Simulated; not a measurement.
Effect of x(Zn) = 0.667, 6 atoms, I-4m2 on CdTe

Take CdTe in the zinc blende structure (space group F-43m, No. 216; a = 6.558 Å) as the base.

The other end (x = 1) is ZnTe in the zinc blende structure (space group F-43m, No. 216): 28.56 Å³/atom, gap 1.79 eV.

It is then changed as follows: a fraction x = 0.667 of the Cd sites is given to Zn, ordered in a cell of 6 atoms (starting symmetry I-4m2) and fully relaxed.

Computed with r2SCAN, no spin-orbit coupling. Γ-centred 11×11×11 mesh, Fermi–Dirac width 0.05 eV, for the changed cell.

| quantity | base | changed | shift |
|---|---|---|---|
| volume per atom | 35.25 Å³ | 30.68 Å³ | -4.57 Å³ |
| density | 5.65 g/cm³ | 5.65 g/cm³ | -0.006 g/cm³ |
| shortest interatomic distance | 2.840 Å | 2.659 Å | -0.1803 Å |
| band gap | 1.17 eV | 1.47 eV | +0.306 eV |
| gap character (in this cell's own zone, which can be folded) | direct at Γ | direct at Γ | – |
| electron mass | 0.090 mₑ (at Γ) | 0.11 mₑ along c, 0.10 mₑ across (at Γ) | – |
| valence-band top at Γ (three highest levels, from the VBM) | 0.00, 0.00, 0.00 eV | 0.00, 0.00, -0.10 eV | – |
| mixing energy | – | +11 meV/atom | – |
| deviation of the volume from the linear (Vegard-type) interpolation | – | -0.4 % | – |
| bowing parameter b of this ordering, from Eg = [1−x] Eg[0] + x Eg[1] − b x [1−x] | – | 0.5 eV | – |
| mean first-shell distances | – | Cd–Te 2.815 Å (end compound 2.840 Å), Zn–Te 2.662 Å (end compound 2.647 Å) | – |

Each cell is one ordered arrangement of few atoms, which overstates ordering effects compared with a random alloy. With Te present, leaving out spin-orbit coupling can change the band edges. Effective masses come from finite differences of ±0.01 Å⁻¹. Stability against distortions was not tested. k-point labels follow each cell's own Brillouin zone.
